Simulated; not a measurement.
Electronic density of states of amorphous C$_{64}$, density 2.41 g/cm³, on a 2×2×2 Γ-centred mesh with a Gaussian width of 0.1 eV; energies count from the Fermi level. Cell and mesh are small, so fine structure isn't converged. Level of theory: PBE, scalar-relativistic without spin-orbit coupling (plane waves to 420 eV, PAW). Sampling: a 2×2×2 Γ-centred mesh; Fermi-Dirac width 0.05 eV; no spin polarisation. The levels at the Fermi energy are partly filled. A closed spacing in one fast-quenched cell at PBE doesn't show the material to be a metal.

Preparation: random packing, a CHGNet melt and quench, and a DFT relaxation. The hot cell started wider than the set density and was brought back towards it in steps. It is the lowest in DFT energy of 2 quenches. It is a model cell: composition and starting density were chosen by hand, and all elements were melted together. No dispersion term was used. A short ab initio anneal came between quench and relaxation. Its density started from a set value of 2.47 and ended at 2.41 g/cm³. The quench (nominally 1600 K/ps over its main leg) was far faster than any real one, so the model tends to hold more defects than a real film. One small periodic cell is one sample of the glass; other quenches scatter about these values. The volume was held where the preparation left it, at a PBE pressure of 7.6 GPa. Stress components on the final sampling reach 12.0 GPa. On a 2×2×2 Γ-centred mesh force components of up to 0.41 eV/Å stay, since the relaxation ran on one k-point at (1/4, 1/4, 1/4).

(E - EF (eV), states/(eV atom)): (-12.00, 0.11); (-11.90, 0.12); (-11.80, 0.18); (-11.70, 0.19); (-11.60, 0.18); (-11.50, 0.21); (-11.40, 0.22); (-11.30, 0.17); (-11.20, 0.16); (-11.10, 0.14); (-11.00, 0.16); (-10.90, 0.15); (-10.80, 0.17); (-10.70, 0.19); (-10.60, 0.16); (-10.50, 0.13); (-10.40, 0.18); (-10.30, 0.22); (-10.20, 0.20); (-10.10, 0.19); (-10.00, 0.18); (-9.90, 0.20); (-9.80, 0.21); (-9.70, 0.24); (-9.60, 0.22); (-9.50, 0.21); (-9.40, 0.19); (-9.30, 0.21); (-9.20, 0.24); (-9.10, 0.24); (-9.00, 0.24); (-8.90, 0.22); (-8.80, 0.26); (-8.70, 0.29); (-8.60, 0.27); (-8.50, 0.27); (-8.40, 0.28); (-8.30, 0.24); (-8.20, 0.25); (-8.10, 0.29); (-8.00, 0.28); (-7.90, 0.24); (-7.80, 0.24); (-7.70, 0.25); (-7.60, 0.26); (-7.50, 0.30); (-7.40, 0.32); (-7.30, 0.35); (-7.20, 0.36); (-7.10, 0.33); (-7.00, 0.32); (-6.90, 0.33); (-6.80, 0.37); (-6.70, 0.37); (-6.60, 0.35); (-6.50, 0.33); (-6.40, 0.30); (-6.30, 0.29); (-6.20, 0.34); (-6.10, 0.35); (-6.00, 0.35); (-5.90, 0.33); (-5.80, 0.33); (-5.70, 0.35); (-5.60, 0.32); (-5.50, 0.33); (-5.40, 0.33); (-5.30, 0.35); (-5.20, 0.36); (-5.10, 0.31); (-5.00, 0.34); (-4.90, 0.30); (-4.80, 0.27); (-4.70, 0.30); (-4.60, 0.32); (-4.50, 0.26); (-4.40, 0.25); (-4.30, 0.28); (-4.20, 0.28); (-4.10, 0.31); (-4.00, 0.29); (-3.90, 0.28); (-3.80, 0.31); (-3.70, 0.27); (-3.60, 0.23); (-3.50, 0.23); (-3.40, 0.22); (-3.30, 0.19); (-3.20, 0.17); (-3.10, 0.17); (-3.00, 0.18); (-2.90, 0.20); (-2.80, 0.23); (-2.70, 0.21); (-2.60, 0.18); (-2.50, 0.16); (-2.40, 0.15); (-2.30, 0.19); (-2.20, 0.18); (-2.10, 0.21); (-2.00, 0.26); (-1.90, 0.25); (-1.80, 0.19); (-1.70, 0.19); (-1.60, 0.14); (-1.50, 0.15); (-1.40, 0.19); (-1.30, 0.18); (-1.20, 0.17); (-1.10, 0.11); (-1.00, 0.09); (-0.90, 0.12); (-0.80, 0.12); (-0.70, 0.13); (-0.60, 0.14); (-0.50, 0.13); (-0.40, 0.15); (-0.30, 0.13); (-0.20, 0.05); (-0.10, 0.08); (0.00, 0.14); (0.10, 0.11); (0.20, 0.10); (0.30, 0.08); (0.40, 0.09); (0.50, 0.15); (0.60, 0.17); (0.70, 0.13); (0.80, 0.09); (0.90, 0.08); (1.00, 0.13); (1.10, 0.15); (1.20, 0.12); (1.30, 0.12); (1.40, 0.13); (1.50, 0.15); (1.60, 0.15); (1.70, 0.11); (1.80, 0.11); (1.90, 0.15); (2.00, 0.17); (2.10, 0.19); (2.20, 0.19); (2.30, 0.16); (2.40, 0.18); (2.50, 0.19); (2.60, 0.19); (2.70, 0.16); (2.80, 0.16); (2.90, 0.15); (3.00, 0.18); (3.10, 0.21); (3.20, 0.14); (3.30, 0.07); (3.40, 0.08); (3.50, 0.16); (3.60, 0.17); (3.70, 0.12); (3.80, 0.10); (3.90, 0.14); (4.00, 0.16); (4.10, 0.16); (4.20, 0.18); (4.30, 0.16); (4.40, 0.18); (4.50, 0.18); (4.60, 0.16); (4.70, 0.14); (4.80, 0.11)
